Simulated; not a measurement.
Input and output of a zone-centre phonon calculation for Mg7Cu (P-6m2, 8 atoms in the cell).

Level of theory: LDA (PW92), PAW files made with PBE (plane waves).

```
Mg7Cu
1.0
    6.19671     0.00000     0.00000
   -3.09836     5.36651     0.00000
    0.00000     0.00000     5.01070
Mg Cu
7 1
Cartesian
  0.00000   1.78089   0.00000
 -1.55605   4.47606   0.00000
  1.55606   4.47606   0.00000
  4.59933   2.65542   2.50535
  3.09836   0.05567   2.50535
  1.59739   2.65542   2.50535
  0.00000   0.00000   2.50535
  3.09836   1.78883   0.00000
```

Reference input (self-consistent single point, DFT, PBEsol, plane waves, PAW files made with PBE): kpoints.mp_grid.grid = 4 4 5; hamiltonian.xc = pbesol; hamiltonian.pseudopotentials = {kind: paw} (the program's default PAW files); scf.occupations.method = gaussian; scf.occupations.width = 0.1 eV. This run's input differs from it in these lines:

Input:
```diff
@@ -17,3 +17,3 @@
 hamiltonian:
-  xc: pbesol
+  xc: lda
   pseudopotentials: { paw: { folder: ./paw }, kind: paw }
@@ -21,6 +21,4 @@
   occupations: { method: gaussian, width: 0.1 }
-output:
-  forces: true
-  eigenvalues: true
-  stress: true
+phonons:
+  method: dfpt
```

Log, with long lists cut:

```
SCF iter   1: F=—  HF=-19892.938169 eV  |F-HF|=—  |Δ(HF+E_count)|=         —  Δρ=7.25e-1  dr2=8.43e2  ethr=3.10e-3  ⟨swp⟩=9.8  Hψ=7078  notcnv=0  defer=1
all-band conjugate gradients solve this SCF's bands
preconditioner: auto → Kerker (q_TF=auto, 2.458 Å⁻¹)
SCF iter   2: F=—  HF=-19867.205748 eV  |F-HF|=—  |Δ(HF+E_count)|=    2.57e1  Δρ=3.42e-2  dr2=8.86e-1  ethr=3.10e-3  ⟨swp⟩=3.9  Hψ=4112  notcnv=0  defer=88
   [... lines left out ...]
SCF iter  13: F=—  HF=-19866.524796 eV  |F-HF|=—  |Δ(HF+E_count)|=   1.77e-8  Δρ=1.34e-6  dr2=2.94e-9  ethr=1.14e-10  ⟨swp⟩=2.4  Hψ=2260  notcnv=0  defer=96
SCF iter  14: F=—  HF=-19866.524796 eV  |F-HF|=—  |Δ(HF+E_count)|=   1.41e-9  Δρ=4.73e-7  dr2=3.15e-10  ethr=3.30e-12  ⟨swp⟩=2.0  Hψ=2828  notcnv=0  defer=96
SCF iter  15: F=—  HF=-19866.524796 eV  |F-HF|=—  |Δ(HF+E_count)|=  8.00e-11  Δρ=2.10e-7  dr2=7.68e-11  ethr=1.00e-12  ⟨swp⟩=2.0  Hψ=1698  notcnv=0  defer=96
SCF iter  16: F=-19866.524796 eV  HF=-19866.524796 eV  |F-HF|=0.00e0  |Δ(HF+E_count)|=  7.28e-12  Δρ=2.48e-8  dr2=1.50e-12  ethr=1.00e-12  ⟨swp⟩=11.6  Hψ=8189  notcnv=0
SCF 1 converged in 16 iterations: F = -19866.524796 eV  dr2 = 1.50e-12
DFPT response loops at Γ: preconditioner auto → Kerker (q_TF=auto, 2.458 Å⁻¹) (partly filled bands, converged f_vac=0.000) …
Free energy (F): -19866.524796 eV
Internal energy: -19866.505408 eV  (E = F + TS)
E sigma→0 (E₀):  -19866.515102 eV
Entropy (-TS):   -0.019388 eV (-2.423 meV/atom)
Fermi energy:    6.205331 eV
--- Phonons (Γ-DFPT): 9 representative perturbations + reference, on 30 of 80 k-points (Σ response iterations 35) ---
  k mesh reduced under 2 symmetry operations, with k and −k counted as one. Each operation leaves every solved displacement unchanged or reverses it
  ASR residual: 7.211e-5 → 0.000e0 eV/Å²; symmetrization residual: 1.326e-5 eV/Å²
  ASR residual per site (eV/Å²): 7.21e-5 5.37e-5 5.37e-5 6.07e-5 6.07e-5 6.07e-5 3.49e-6 2.29e-5
  Γ frequencies (cm⁻¹): 0.00 0.00 0.00 14.35 44.17 44.17 45.17 120.27 120.27 122.25 122.25 159.23 159.23 178.25 186.85 209.64 209.64 210.65 210.65 245.54 255.30 256.64 256.64 260.16
  non-analytic LO–TO correction: not included (Born effective charges unavailable; polar crystals: no LO–TO splitting at Γ)
```

The run converged in 16 iterations. 

Summary of the result:
- Free energy E − TS (on the zero of these files) = -19866.5248 eV
- Fermi level (on the code's own zero) = 6.21 eV
- Zone-centre frequencies (cm⁻¹; negative means imaginary) = 0, 0, 0, 14, 44, 44, 45, 120, 120, 122, 122, 159, 159, 178, 187, 210, 210, 211, 211, 246, 255, 257, 257, 260

The starting cell comes from a database of computed structures (which also holds hypothetical and non-ambient phases and stackings), without a prior relaxation at this level. Spin polarisation is off.

Cost on one core of a shared machine: roughly 4 min.
